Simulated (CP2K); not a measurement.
Input and output of a self-consistent single point for a sheet of ZrSe₂ (3 atoms in the cell) (CP2K).

Computed with PBEsol, GPW, DZVP-MOLOPT-SR-GTH basis, GTH-PBE potentials (GTH_POTENTIALS) (CP2K).

```yaml
crystal:
  lattice:
    - [3.81260, 0.00000, 0.00000]
    - [-1.90630, 3.30181, 0.00000]
    - [0.00000, 0.00000, 17.09987]
  atoms:
    - { symbol: Zr, position: [0.98777, 0.98025, 0.49824] }
    - { symbol: Se, position: [0.34786, 0.66934, 0.59238] }
    - { symbol: Se, position: [0.66437, 0.35041, 0.40938] }
```

Reference input (self-consistent single point, DFT PBE, GPW, DZVP-MOLOPT-SR-GTH basis, GTH-PBE potentials (GTH_POTENTIALS)): CUTOFF = 500 Ry; REL_CUTOFF = 50 Ry; SMEAR/METHOD = FERMI_DIRAC; ELECTRONIC_TEMPERATURE = 1160.45 K; KPOINTS/SCHEME = MONKHORST-PACK 7 7 1; XC_FUNCTIONAL = PBE; Zr/BASIS_SET = DZVP-MOLOPT-SR-GTH-q12; Zr/POTENTIAL = GTH-PBE-q12; Se/BASIS_SET = DZVP-MOLOPT-SR-GTH-q6; Se/POTENTIAL = GTH-PBE-q6; METHOD = GPW; EPS_DEFAULT = 1e-11. This run's input differs from it in these lines:

```diff
@@ -43,3 +43,6 @@
     &XC
-      &XC_FUNCTIONAL PBE
+      &XC_FUNCTIONAL
+        &PBE
+          PARAMETRIZATION PBESOL
+        &END PBE
       &END XC_FUNCTIONAL
```

Output (repeated stretches shortened):

```
 SCF WAVEFUNCTION OPTIMIZATION

  Step     Update method      Time    Convergence         Total energy    Change
     1 NoMix/Diag. 0.20E+00      -     2.08976183       -66.1994482312 -6.62E+01
     2 Broy./Diag. 0.20E+00      -     0.02596601       -66.4465475454 -2.47E-01
     3 Broy./Diag. 0.20E+00      -     0.12597717       -66.1919578118  2.55E-01
     4 Broy./Diag. 0.20E+00      -     0.01824000       -65.9441243004  2.48E-01
     5 Broy./Diag. 0.20E+00      -     0.00943854       -65.9477787853 -3.65E-03
     6 Broy./Diag. 0.20E+00      -     0.00761912       -65.9497842268 -2.01E-03
   [... 17 lines left out ...]
    24 Broy./Diag. 0.20E+00      -     0.00000691       -66.0054239026 -2.99E-05
    25 Broy./Diag. 0.20E+00      -     0.00000237       -66.0054350646 -1.12E-05
    26 Broy./Diag. 0.20E+00      -     0.00000346       -66.0054266617  8.40E-06
    27 Broy./Diag. 0.20E+00      -     0.00000075       -66.0054212031  5.46E-06
  *** SCF run converged in    27 steps ***

  Overlap energy of the core charge distribution:               0.00000000004464
  Self energy of the core charge distribution:               -126.25418965999854
  Core Hamiltonian energy:                                     27.87713864096269
  Hartree energy:                                              42.31808792172321
  Exchange-correlation energy:                                 -9.94627995884135
  Electronic entropic energy:                                  -0.00017814705368
  Fermi energy:                                                -0.05736737516797

  Total energy:                                               -66.00542120314371
  Total energy (extrapolated to T->0):                        -66.00533212961687

   [... lines left out ...]

 STRESS| Analytical stress tensor [bar]
 STRESS|                        x                   y                   z
 STRESS|      x       -9.47689292867E+03   1.94241106280E+03  -6.01203322243E+03
 STRESS|      y        1.94241106280E+03  -4.50545906906E+03   5.37482113428E+03
 STRESS|      z       -6.01203322243E+03   5.37482113428E+03   1.20119987093E+03
 STRESS| 1/3 Trace                                            -4.26038404227E+03
```

The run converged in 27 iterations. Against the reference run the largest force goes from 0.764 to 0.752 eV/Å.

The starting cell was generated: these elements placed on a structure prototype, without a prior relaxation; it need not be a known phase or ordering of this composition. Its atoms were displaced at random. Values carry the incompleteness of an atom-centred basis. The potentials were made for another functional than the one used.
